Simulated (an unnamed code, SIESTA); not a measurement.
## Code comparison for LaMnAlNi3 (P1, 6 atoms in the cell)

Self-consistent single point, at a second geometry (atoms moved at random). First geometry:

```
CELL_PARAMETERS angstrom
      5.23543     0.00000     0.00000
     -2.61772     4.53402     0.00000
      0.00000     0.00000     3.92715
ATOMIC_POSITIONS crystal
  La 0.00000 0.00000 0.00000
  Mn 0.66667 0.33333 0.00000
  Al 0.33333 0.66667 0.00000
  Ni 0.50051 0.00102 0.50000
  Ni 0.50051 0.49949 0.50000
  Ni 0.99898 0.49949 0.50000
```
Moments meant for the start (each program seeds them in its own way; μB, in the order of the atoms La Mn Al Ni Ni Ni): 0.0 4.0 0.0 0.0 0.0 0.0.

Second geometry:
```yaml
crystal:
  lattice:
    - [5.23543, 0.00000, 0.00000]
    - [-2.61772, 4.53402, 0.00000]
    - [0.00000, 0.00000, 3.92715]
  atoms:
    - { symbol: La, position: [0.00764, 0.00469, 0.00621] }
    - { symbol: Mn, position: [0.66509, 0.32072, 0.98793], spin: 4.0 }
    - { symbol: Al, position: [0.34281, 0.66932, 0.99306] }
    - { symbol: Ni, position: [0.50075, 0.01293, 0.49017] }
    - { symbol: Ni, position: [0.48929, 0.48394, 0.50224] }
    - { symbol: Ni, position: [0.99442, 0.50840, 0.52040] }
```
(The spins are starting values, not results.)

Shared settings, as the unnamed code writes them: kpoints.mp_grid.grid = 5 5 5; scf.occupations.method = fermi_dirac; scf.occupations.width = 0.1 eV. Potentials and cutoffs stand in the table.

```json
[
 {"code": "unnamed code", "model": "PBEsol, PAW files made with PBE", "ΔF from the first geometry (meV/atom)": "16.7", "pressure (GPa)": "-3.98", "largest force (eV/Å)": "0.768", "size of the net moment (μB/atom)": "0.58", "cutoff": "default"},
 {"code": "SIESTA", "model": "GGA PBEsol, numerical atomic orbitals DZP, PseudoDojo PBEsol standard norm-conserving potentials (rewritten from UPF to PSML)", "ΔF from the first geometry (meV/atom)": "16.9", "pressure (GPa)": "-4.78", "largest force (eV/Å)": "0.819", "size of the net moment (μB/atom)": "0.59", "cutoff": "grid 300 Ry"}
]
```

Size of the force on each atom (eV/Å): Sizes of forces hide their directions.

```tsv
code	La1	Mn2	Al3	Ni4	Ni5	Ni6
unnamed code	0.243	0.684	0.351	0.533	0.432	0.768
SIESTA	0.338	0.647	0.388	0.473	0.484	0.819
```

On the unnamed code's run: only Mn was given a starting moment, and the cell holds one Mn, so the Mn moments of all cells are parallel by construction. Ni picks up a small moment too. Other magnetic orders weren't tried.

The spread over the programs that give each value: ΔF from the first geometry within 0.2 meV/atom; pressure within 0.80 GPa; largest force within 0.051 eV/Å; size of the net moment within 0.01 μB/atom.

SIESTA uses small atom-centred bases, whose incompleteness enters pressures, forces and empty levels differently from a plane-wave cutoff. The unnamed code's pressure is given at a fixed set of plane waves, as the other plane-wave codes print theirs; with its correction for the finite basis it is -3.92 GPa.

The starting cell comes from a database of computed structures (which also holds hypothetical and non-ambient phases and stackings), without a prior relaxation at this level. For this run, on top of that: atoms moved at random.

Keys are those of the unnamed code.
